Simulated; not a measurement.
The starting structures come from a database of crystals and need not be the phases stable at ambient conditions.

By PBEsol, the system below comes out a metal.

```yaml
crystal:
  lattice:
    - [3.14234, 0.00000, 0.00000]
    - [0.00000, 3.14234, 0.00000]
    - [0.00000, 0.00000, 3.14234]
  atoms:
    - { symbol: Zn, position: [0.50000, 0.50000, 0.50000] }
    - { symbol: Ag, position: [0.00000, 0.00000, 0.00000] }
```

Space group of this cell: Pm-3m, CsCl type. The cell is taken as given; by PBEsol its mean pressure is -2.5 GPa.

The current runs along the normal of the first two printed vectors, the (001) plane. All runs by the program, plane waves and PAW, without spin-orbit coupling; the base is PBEsol.

```
run                                                      mean pressure (GPa)  G/A, both spins (10¹⁵ S/m²)
-------------------------------------------------------  -------------------  ---------------------------
base                                                                    -2.5                         0.93
all lengths scaled by 0.98                                               4.7                         0.97
all lengths scaled by 1.02                                              -7.6                   (withheld)
lengths across the current scaled by 0.98, ions clamped                  2.0                         0.96
lengths across the current scaled by 1.02, ions clamped                 -6.1                         0.91
lengths along the current scaled by 0.97, ions clamped                   0.8                   (withheld)
lengths along the current scaled by 1.03, ions clamped                  -5.3                   (withheld)
```

Complete the blanks.


- all lengths scaled by 1.02, G/A, both spins (10¹⁵ S/m²): 0.90
- lengths along the current scaled by 0.97, ions clamped, G/A, both spins (10¹⁵ S/m²): 0.94
- lengths along the current scaled by 1.03, ions clamped, G/A, both spins (10¹⁵ S/m²): 0.92
